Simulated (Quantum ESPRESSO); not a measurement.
Quantum ESPRESSO 7.5, DFT, PBE, plane waves, SSSP 1.1.2 efficiency PBE: hBN sheet, 2x2, atoms displaced (B4N4), 8 atoms. Basis and mesh were picked for this test and aren't claimed converged.

```yaml
cell: 5.01, 5.01, 30.00 Å; 90, 90, 120°
distance_to_the_nearest_atom: 1.21 to 1.44 Å
task: scf
k mesh: 3×3×1
ecutwfc: 45 Ry
ecutrho: 360 Ry
occupations: fixed
conv_thr: 8e-09 Ry
tprnfor: true
tstress: false
k-point pools (-nk): 2
diagonalization: david (default)
mixing_mode: plain (default)
mixing_beta: 0.7 (default)
mixing_ndim: 8 (default)
k-points computed: 5
bands: 16
electrons: 32
G-vectors of the density: 507631
FFT grid: 60×60×360
```

One run each. The counts of a restarted run leave out the earlier run.

All on 8 ranks. Base settings, kept where nothing else is said: startingwfc = atomic+random (default), startingpot = atomic (default), start = no earlier run (default). The settings tried:
- startingwfc = random
- startingwfc = file, startingpot = file, start = density and orbitals of a run with one atom 0.03 Å away
- startingwfc = file, start = orbitals of a run with one atom 0.03 Å away
- startingwfc = atomic
- startingpot = file, start = density of a run with one atom 0.03 Å away
- the base settings

Which settings need the fewest SCF iterations, which the most, and do any fail to converge?

Fewest SCF iterations, with those close behind: startingwfc = file, startingpot = file, start = density and orbitals of a run with one atom 0.03 Å away (9); startingpot = file, start = density of a run with one atom 0.03 Å away (10). Most among those that reach the base run's result: startingwfc = file, start = orbitals of a run with one atom 0.03 Å away (15); startingwfc = random (14); startingwfc = atomic (13); the base settings (13). All converged.

```csv
setting,SCF iterations,end
"startingwfc = file, startingpot = file, start = density and orbitals of a run with one atom 0.03 Å away",9,converged
"startingpot = file, start = density of a run with one atom 0.03 Å away",10,converged
the base settings,13,converged
startingwfc = atomic,13,converged
startingwfc = random,14,converged
"startingwfc = file, start = orbitals of a run with one atom 0.03 Å away",15,converged
```
